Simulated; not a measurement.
The complex Ru vacancy + Al vacancy in RuAl (Pm-3m) (the Ru site; Al 2.60 Å away) and its isolated parts, neutral cells.

These are PBE, PAW (plane waves to 420 eV) values and carry that method's errors. Cell and caveats: 54-site cell; 4×4×4 shifted k-points; energies good to tenths of an eV; the relaxation kept the symmetry of the starting site.

```csv
defect,charge,"E_f, elements as references (eV)"
Ru vacancy,0,1.72
Al vacancy,0,4.23
```

Question: Is the complex bound, and by how much?

Answer: The complex has E_f = 5.75 eV: 1.72 + 4.23 − (5.75) = 0.20 eV, nominally on the bound side, but no more than the accuracy of these energies, so this cell doesn't settle whether the two vacancies bind.
